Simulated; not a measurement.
A computed series for CsPbF3: pressure series

Consider CsPbF₃ in the cubic perovskite structure (space group Pm-3m, No. 221).

```yaml
crystal:
  lattice:
    - [4.81420, 0.00000, 0.00000]
    - [0.00000, 4.81420, 0.00000]
    - [0.00000, 0.00000, 4.81420]
  atoms:
    - { symbol: Cs, position: [0.50000, 0.50000, 0.50000] }
    - { symbol: Pb, position: [0.00000, 0.00000, 0.00000] }
    - { symbol: F, position: [0.00000, 0.50000, 0.00000] }
    - { symbol: F, position: [0.50000, 0.00000, 0.00000] }
    - { symbol: F, position: [0.00000, 0.00000, 0.50000] }
```

Cell and atoms are relaxed at each pressure.

Method: PBEsol, PAW, cutoff 420 eV, scalar-relativistic without spin-orbit coupling.

| case | band gap | density |
|---|---|---|
| base | 2.62 eV | 5.91 g/cm³ |
| pressure −2 GPa | 2.83 eV | 5.62 g/cm³ |
| pressure −1 GPa | [?] | [?] |
| pressure 1.8 GPa | 2.45 eV | 6.13 g/cm³ |
| pressure 4.2 GPa | 2.23 eV | 6.39 g/cm³ |
| pressure 9 GPa | 1.86 eV | 6.82 g/cm³ |
| pressure 18 GPa | 1.29 eV | 7.44 g/cm³ |
| pressure 30 GPa | 0.67 eV | 8.10 g/cm³ |
| pressure 45 GPa | zero | 8.75 g/cm³ |
| pressure 60 GPa | zero | 9.30 g/cm³ |

### Question
Some entries are withheld; estimate them.

### Answer

- pressure −1 GPa, band gap: 2.72 eV
- pressure −1 GPa, density: 5.77 g/cm³

A case with no gap was solved on a k-mesh chosen for an insulator, which is coarse for it. With Pb present, leaving out spin-orbit coupling can change the band edges. Load acts through the strain it causes; cell and atoms are relaxed under it. No phonon test of stability was made. No other phases were tried under pressure. The final runs are not spin-polarised. Many cubic perovskites are stable only at high temperature; tilts and polar distortions were not tested. Gaps under 0.05 eV, about the width of the smearing, are given as zero. The zero or small gap of CsPbF3 under pressure 45 GPa and CsPbF3 under pressure 60 GPa can change with the level of theory.
